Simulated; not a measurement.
Consider this model of liquid or glassy (it is in mid-quench) silicon (Si$_{128}$). The frame is taken from the quench, at a set temperature of 1377 K (mean kinetic temperature of the ramp that ends there 1306 K), run with the CHGNet potential and a short-range wall. The volume is set by the preparation, not predicted. It is a model cell: composition and starting density were chosen by hand, and all elements were melted together. Levels lie close to the Fermi energy in this frame, and no moments were tried. The stretch lasted under a few ps.

```yaml
crystal:
  lattice:
    - [13.81505, 0.00000, 0.00000]
    - [0.00000, 13.81505, 0.00000]
    - [0.00000, 0.00000, 13.81505]
  atoms:
    - { symbol: Si, position: [0.92630, 0.28508, 0.82216] }
    - { symbol: Si, position: [0.55543, 0.14237, 0.32312] }
    - { symbol: Si, position: [0.99752, 0.89550, 0.99850] }
    - { symbol: Si, position: [0.34898, 0.88983, 0.27126] }
    - { symbol: Si, position: [0.01183, 0.39608, 0.11284] }
    - { symbol: Si, position: [0.54611, 0.39560, 0.77772] }
    - { symbol: Si, position: [0.68181, 0.09874, 0.19996] }
    - { symbol: Si, position: [0.29095, 0.76215, 0.68492] }
    - { symbol: Si, position: [0.87860, 0.96896, 0.55192] }
    - { symbol: Si, position: [0.86301, 0.71563, 0.68454] }
    - { symbol: Si, position: [0.78456, 0.88740, 0.27964] }
    - { symbol: Si, position: [0.44691, 0.02133, 0.16503] }
    - { symbol: Si, position: [0.62226, 0.19264, 0.81947] }
    - { symbol: Si, position: [0.60312, 0.90798, 0.78545] }
    - { symbol: Si, position: [0.80289, 0.71269, 0.51711] }
    - { symbol: Si, position: [0.33342, 0.84114, 0.47500] }
    - { symbol: Si, position: [0.63780, 0.48099, 0.16016] }
    - { symbol: Si, position: [0.58333, 0.40455, 0.49109] }
    - { symbol: Si, position: [0.06214, 0.89639, 0.16350] }
    - { symbol: Si, position: [0.06625, 0.65264, 0.67586] }
    - { symbol: Si, position: [0.95796, 0.62931, 0.88626] }
    - { symbol: Si, position: [0.76641, 0.22528, 0.93819] }
    - { symbol: Si, position: [0.53780, 0.61795, 0.05748] }
    - { symbol: Si, position: [0.09477, 0.36882, 0.91801] }
    - { symbol: Si, position: [0.90294, 0.64754, 0.11314] }
    - { symbol: Si, position: [0.21567, 0.80148, 0.17646] }
    - { symbol: Si, position: [0.98233, 0.31899, 0.55490] }
    - { symbol: Si, position: [0.09672, 0.74813, 0.82997] }
    - { symbol: Si, position: [0.68981, 0.46606, 0.95631] }
    - { symbol: Si, position: [0.48760, 0.60689, 0.72512] }
    - { symbol: Si, position: [0.05033, 0.15851, 0.63647] }
    - { symbol: Si, position: [0.45304, 0.70949, 0.22311] }
    - { symbol: Si, position: [0.76159, 0.59280, 0.76321] }
    - { symbol: Si, position: [0.59282, 0.30520, 0.06987] }
    - { symbol: Si, position: [0.78534, 0.30907, 0.27557] }
    - { symbol: Si, position: [0.48667, 0.39002, 0.18354] }
    - { symbol: Si, position: [0.59984, 0.82609, 0.61506] }
    - { symbol: Si, position: [0.44395, 0.85023, 0.09806] }
    - { symbol: Si, position: [0.17066, 0.99818, 0.27620] }
    - { symbol: Si, position: [0.10935, 0.58313, 0.83342] }
    - { symbol: Si, position: [0.44216, 0.92263, 0.59691] }
    - { symbol: Si, position: [0.23693, 0.39892, 0.81654] }
    - { symbol: Si, position: [0.18045, 0.90522, 0.92255] }
    - { symbol: Si, position: [0.98316, 0.52394, 0.41391] }
    - { symbol: Si, position: [0.29878, 0.91970, 0.07940] }
    - { symbol: Si, position: [0.16363, 0.84635, 0.41286] }
    - { symbol: Si, position: [0.84973, 0.90906, 0.08860] }
    - { symbol: Si, position: [0.88542, 0.48287, 0.25091] }
    - { symbol: Si, position: [0.89224, 0.14789, 0.56139] }
    - { symbol: Si, position: [0.86649, 0.65525, 0.32258] }
    - { symbol: Si, position: [0.72206, 0.71909, 0.09634] }
    - { symbol: Si, position: [0.91624, 0.11527, 0.73857] }
    - { symbol: Si, position: [0.63114, 0.52417, 0.34586] }
    - { symbol: Si, position: [0.27137, 0.51325, 0.48194] }
    - { symbol: Si, position: [0.67719, 0.58280, 0.51899] }
    - { symbol: Si, position: [0.90187, 0.86042, 0.79060] }
    - { symbol: Si, position: [0.60665, 0.92164, 0.21409] }
    - { symbol: Si, position: [0.53718, 0.68104, 0.55811] }
    - { symbol: Si, position: [0.14946, 0.56374, 0.37800] }
    - { symbol: Si, position: [0.23790, 0.71722, 0.34229] }
    - { symbol: Si, position: [0.27767, 0.56405, 0.72881] }
    - { symbol: Si, position: [0.61534, 0.83714, 0.05733] }
    - { symbol: Si, position: [0.00289, 0.99422, 0.85167] }
    - { symbol: Si, position: [0.40175, 0.37078, 0.45357] }
    - { symbol: Si, position: [0.43190, 0.83809, 0.92220] }
    - { symbol: Si, position: [0.32748, 0.69729, 0.85572] }
    - { symbol: Si, position: [0.81428, 0.59295, 0.97837] }
    - { symbol: Si, position: [0.90728, 0.16070, 0.40115] }
    - { symbol: Si, position: [0.24552, 0.31500, 0.55707] }
    - { symbol: Si, position: [0.78907, 0.02637, 0.40534] }
    - { symbol: Si, position: [0.97671, 0.31896, 0.28932] }
    - { symbol: Si, position: [0.83473, 0.80894, 0.93143] }
    - { symbol: Si, position: [0.41724, 0.24534, 0.30868] }
    - { symbol: Si, position: [0.53483, 0.75623, 0.80945] }
    - { symbol: Si, position: [0.33136, 0.16392, 0.48981] }
    - { symbol: Si, position: [0.14633, 0.88985, 0.75406] }
    - { symbol: Si, position: [0.79812, 0.44361, 0.83037] }
    - { symbol: Si, position: [0.81982, 0.98376, 0.72946] }
    - { symbol: Si, position: [0.66039, 0.04419, 0.70987] }
    - { symbol: Si, position: [0.16566, 0.51505, 0.62113] }
    - { symbol: Si, position: [0.50528, 0.39791, 0.94403] }
    - { symbol: Si, position: [0.51147, 0.08710, 0.57576] }
    - { symbol: Si, position: [0.19012, 0.18887, 0.16362] }
    - { symbol: Si, position: [0.78733, 0.43155, 0.41085] }
    - { symbol: Si, position: [0.04655, 0.59881, 0.18678] }
    - { symbol: Si, position: [0.17198, 0.14088, 0.44598] }
    - { symbol: Si, position: [0.09633, 0.50137, 0.02585] }
    - { symbol: Si, position: [0.17485, 0.49657, 0.23395] }
    - { symbol: Si, position: [0.89991, 0.08235, 0.08849] }
    - { symbol: Si, position: [0.83574, 0.06888, 0.89846] }
    - { symbol: Si, position: [0.72962, 0.75578, 0.37443] }
    - { symbol: Si, position: [0.95974, 0.95626, 0.27706] }
    - { symbol: Si, position: [0.06872, 0.00452, 0.41358] }
    - { symbol: Si, position: [0.33105, 0.92407, 0.73512] }
    - { symbol: Si, position: [0.89338, 0.56753, 0.59131] }
    - { symbol: Si, position: [0.08680, 0.79905, 0.62643] }
    - { symbol: Si, position: [0.45195, 0.25431, 0.85623] }
    - { symbol: Si, position: [0.46086, 0.00260, 0.86009] }
    - { symbol: Si, position: [0.57588, 0.09991, 0.07056] }
    - { symbol: Si, position: [0.76636, 0.84649, 0.62728] }
    - { symbol: Si, position: [0.74448, 0.28904, 0.76221] }
    - { symbol: Si, position: [0.71840, 0.17141, 0.35519] }
    - { symbol: Si, position: [0.05945, 0.07853, 0.17488] }
    - { symbol: Si, position: [0.75426, 0.36362, 0.08905] }
    - { symbol: Si, position: [0.11201, 0.36741, 0.65152] }
    - { symbol: Si, position: [0.14860, 0.32055, 0.26002] }
    - { symbol: Si, position: [0.35383, 0.50671, 0.90869] }
    - { symbol: Si, position: [0.32544, 0.46471, 0.10099] }
    - { symbol: Si, position: [0.14472, 0.23142, 0.99406] }
    - { symbol: Si, position: [0.97201, 0.45790, 0.83719] }
    - { symbol: Si, position: [0.26234, 0.76102, 0.00941] }
    - { symbol: Si, position: [0.35167, 0.62257, 0.59573] }
    - { symbol: Si, position: [0.33480, 0.08756, 0.29008] }
    - { symbol: Si, position: [0.57949, 0.68577, 0.33379] }
    - { symbol: Si, position: [0.42418, 0.09756, 0.72378] }
    - { symbol: Si, position: [0.99933, 0.86817, 0.50160] }
    - { symbol: Si, position: [0.42719, 0.71277, 0.43107] }
    - { symbol: Si, position: [0.37971, 0.63332, 0.08689] }
    - { symbol: Si, position: [0.97278, 0.78953, 0.32365] }
    - { symbol: Si, position: [0.19172, 0.10219, 0.89317] }
    - { symbol: Si, position: [0.92692, 0.29940, 0.99449] }
    - { symbol: Si, position: [0.34987, 0.18243, 0.12901] }
    - { symbol: Si, position: [0.33484, 0.06259, 0.99636] }
    - { symbol: Si, position: [0.75721, 0.47463, 0.63711] }
    - { symbol: Si, position: [0.30520, 0.21715, 0.79202] }
    - { symbol: Si, position: [0.63393, 0.64269, 0.91185] }
    - { symbol: Si, position: [0.12749, 0.31898, 0.44477] }
    - { symbol: Si, position: [0.65370, 0.04884, 0.92251] }
```

Level of theory: PBE, scalar-relativistic without spin-orbit coupling (plane waves to 420 eV, PAW). Sampling: the zone centre alone; Fermi-Dirac width 0.1 eV; no spin polarisation. One k-point is coarse where levels lie close to the Fermi energy, as here: forces can move by some tenths of an eV/Å on a denser mesh.

Q: What static pressure (without the ions' kinetic part) does the frame have on this sampling and cutoff?

A: -2.39 GPa

Q: List the forces that the calculation returns.

A: 
```csv
atom,Fx,Fy,Fz
Si1,-0.38,-0.99,-0.63
Si2,-0.47,-0.35,0.13
Si3,0.33,-0.11,-0.28
Si4,-0.29,-0.08,0.50
Si5,-1.23,-0.77,1.36
Si6,0.25,-0.07,-0.44
Si7,0.33,-0.70,0.24
Si8,-0.57,-0.39,0.25
Si9,-1.46,0.59,-0.17
Si10,0.49,-0.11,1.22
Si11,0.00,0.95,-0.03
Si12,0.51,-0.02,0.25
Si13,-1.17,-0.81,0.19
Si14,-0.24,0.21,0.38
Si15,0.03,-0.78,-0.05
Si16,-0.19,1.08,-0.05
Si17,-0.61,0.82,0.53
Si18,0.12,0.81,-0.60
Si19,1.32,-0.74,-1.23
Si20,-1.20,-2.62,-0.02
Si21,-1.27,0.74,0.37
Si22,-0.16,-0.16,0.04
Si23,2.21,-0.54,-0.02
Si24,0.32,0.30,-0.39
Si25,-0.61,0.57,0.76
Si26,-0.99,-0.42,0.61
Si27,-0.58,-0.26,-0.54
Si28,-0.48,0.27,0.83
Si29,-0.66,0.40,0.24
Si30,-0.26,-0.21,-0.21
Si31,0.64,0.17,-0.68
Si32,-0.38,0.92,-0.40
Si33,-0.45,1.22,0.05
Si34,-0.83,-0.74,-0.21
Si35,0.74,0.57,-0.15
Si36,-0.65,-0.24,0.20
Si37,-1.38,0.71,0.31
Si38,1.61,-1.07,0.57
Si39,1.38,-0.58,0.38
Si40,1.70,-1.21,0.04
Si41,0.43,0.37,-0.40
Si42,-0.02,-0.39,-0.60
Si43,-0.17,0.08,0.25
Si44,-1.08,0.15,0.02
Si45,-1.14,1.03,-0.19
Si46,0.34,0.74,0.84
Si47,-0.62,0.25,0.28
Si48,0.63,0.25,-0.18
Si49,0.20,0.43,1.39
Si50,0.44,-0.43,-0.26
Si51,0.88,-1.22,-0.19
Si52,1.26,1.54,0.41
Si53,0.11,-1.35,0.46
Si54,0.87,-0.62,0.17
Si55,-0.53,-0.09,-0.13
Si56,1.32,-1.28,-0.02
Si57,0.57,0.49,-0.32
Si58,0.24,-1.00,0.66
Si59,0.09,1.09,0.85
Si60,0.20,-1.21,-0.74
Si61,0.18,-0.34,2.53
Si62,-0.55,1.23,-0.05
Si63,1.00,0.18,-0.16
Si64,-0.18,-0.14,0.05
Si65,-0.15,0.11,-0.44
Si66,-0.03,-0.67,-0.38
Si67,-0.50,0.39,-0.20
Si68,0.53,0.10,-1.72
Si69,1.89,-0.39,0.19
Si70,0.29,-1.09,-0.14
Si71,-1.06,0.06,-0.11
Si72,0.01,-0.63,1.99
Si73,0.20,1.27,0.13
Si74,0.45,-0.77,0.47
Si75,1.15,0.33,0.18
Si76,0.59,1.35,-0.25
Si77,0.18,-0.68,-0.19
Si78,-1.43,0.89,-0.73
Si79,-0.74,1.05,-0.78
Si80,-0.34,1.26,-1.14
Si81,-0.21,0.12,0.26
Si82,-0.23,-0.16,-0.30
Si83,-0.95,0.42,-0.82
Si84,-0.57,0.01,-0.38
Si85,0.16,-0.27,-0.09
Si86,-0.91,0.55,0.40
Si87,0.83,1.79,-0.37
Si88,1.12,-1.45,-2.03
Si89,-0.38,-0.06,-0.73
Si90,-0.26,0.01,1.13
Si91,0.13,0.09,-0.82
Si92,-1.29,0.54,0.90
Si93,-0.37,0.35,0.35
Si94,0.08,0.43,0.25
Si95,0.98,0.36,-0.73
Si96,0.97,1.72,-0.87
Si97,1.39,0.37,0.26
Si98,-0.20,-0.35,0.80
Si99,-0.02,1.05,-0.18
Si100,0.01,-0.02,-0.67
Si101,1.03,0.95,-0.31
Si102,-0.17,0.08,0.15
Si103,-0.71,-0.08,-0.67
Si104,0.37,-0.07,0.34
Si105,-0.08,-1.44,1.57
Si106,-0.38,0.80,0.86
Si107,0.25,-0.34,0.53
Si108,0.06,0.49,0.28
Si109,-0.14,-0.78,0.80
Si110,0.08,-0.04,-0.30
Si111,0.00,-1.01,-0.04
Si112,1.03,0.67,-1.28
Si113,-0.23,-0.15,0.29
Si114,-0.39,0.11,0.13
Si115,-0.38,0.27,-0.21
Si116,0.08,-0.80,-1.06
Si117,-0.11,-0.58,-0.66
Si118,-1.66,-0.03,0.08
Si119,0.41,-0.03,0.78
Si120,0.42,0.02,-0.21
Si121,-0.13,-0.75,0.62
Si122,1.20,0.01,0.08
Si123,0.13,0.44,-0.93
Si124,-0.46,-0.66,-0.55
Si125,-1.11,-0.17,-0.09
Si126,0.37,-0.02,-0.07
Si127,-0.81,-0.79,-1.48
Si128,0.07,-0.31,0.03
```
(forces in eV/Å)
